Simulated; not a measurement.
Amorphous cells of 8 compositions: the gap between the highest filled and lowest empty level at the zone centre, by PBE and by a single point of HSE06 on the same geometry (PBE, scalar-relativistic without spin-orbit coupling (plane waves to 420 eV, PAW); exact exchange cut at the cells' faces). The networks come from melt-quench runs on the CHGNet potential at compositions and starting densities chosen by hand, with anions pushed apart in the CHGNet dynamics, and DFT then relaxed them. The cells are small and were quenched far faster than real films, so single cells scatter. Defect or tail levels can set these gaps. The rows are the first to finish with both values and no moments.

```json
[
 {"cell": "A (Zr40O78, 5.63 g/cm3)", "PBE gap x (eV)": "0.63", "HSE06 gap y (eV)": "1.17"},
 {"cell": "B (Ti20O43Sb2, 3.70 g/cm3)", "PBE gap x (eV)": "2.45", "HSE06 gap y (eV)": "3.68"},
 {"cell": "C (Ti20O43Lu2, 3.98 g/cm3)", "PBE gap x (eV)": "2.71", "HSE06 gap y (eV)": "withheld"},
 {"cell": "D (Ti20O43Sc2, 3.60 g/cm3)", "PBE gap x (eV)": "2.71", "HSE06 gap y (eV)": "4.28"},
 {"cell": "E (Ti20O43In2, 3.87 g/cm3)", "PBE gap x (eV)": "2.75", "HSE06 gap y (eV)": "4.25"},
 {"cell": "F (Ti20O43La2, 3.79 g/cm3)", "PBE gap x (eV)": "2.76", "HSE06 gap y (eV)": "4.32"},
 {"cell": "G (Al48O72, 3.00 g/cm3)", "PBE gap x (eV)": "3.34", "HSE06 gap y (eV)": "5.02"},
 {"cell": "H (Si36P8O92, 2.36 g/cm3)", "PBE gap x (eV)": "4.73", "HSE06 gap y (eV)": "6.52"}
]
```

Q: Fit a straight line through the 7 full rows and predict the withheld value for C (Ti20O43Lu2, 3.98 g/cm3).

A: Means: x = 2.767, y = 4.177. Slope = Σ(Δx Δy) / Σ(Δx²) = 11.66 / 8.853 = 1.32; the r.m.s. residual is 0.158. Prediction: 4.177 + 1.32 × (2.71 − 2.767) = 4.10. The run gave 4.27, 0.17 above the line.
